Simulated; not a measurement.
Adsorption energy and surface dipole of F on the (100) surface of silicon (p(2x2) alternately buckled dimers; a constructed slab, bottom: dihydride, held), one in a cell of 60 Å², started at the site 'bridge Si-Si (span 2.2 Å)', worked from the runs' numbers; total energies count from the potentials' own zero.

Method: PBE (plane waves to 420 eV, PAW).

Set-up: 41 atoms, 10.6 Å thick at the start with caps and adatoms under the adsorbate (thin: gaps and levels are the slab's own); mesh 3x3x1; 0.01 eV smearing; dipole correction on; 20 atoms held, the rest relaxed; symmetry of the start imposed; spin-polarised, ending with about 0.3 μB a cell, a value that depends on the mesh; orders that need a larger cell were not tried, no spin-orbit, no U, no dispersion correction. The slab shows no gap over 0.04 eV on its mesh. At the end it is bonded to Si. In PBE it is, or lies within 0.03 eV of, the lowest of the starts that converged.

```csv
quantity,value
slab with the adsorbate,-21276.319 eV
"clean slab, same cell and mesh",-20466.367 eV
"reference, ½ F2(g)",-805.593 eV
area of the cell,59.84 Å²
change of the step from the bottom to the top vacuum level,0.298 eV
```

Q: What is the adsorption energy against this reference?

A: E(slab + adsorbate) − E(slab) − E(reference) = -4.36 eV, so in this state the adsorbate is more stable than in the reference, at a coverage of 1.67 a nm².

Q: What dipole does adsorption add to the slab along the outward normal (Helmholtz relation, ε₀ = 0.005526 e/(V·Å))?

A: p = −ε₀·A·ΔV = -0.098 e·Å = -0.47 D; its negative end points to the vacuum, which raises the vacuum level.
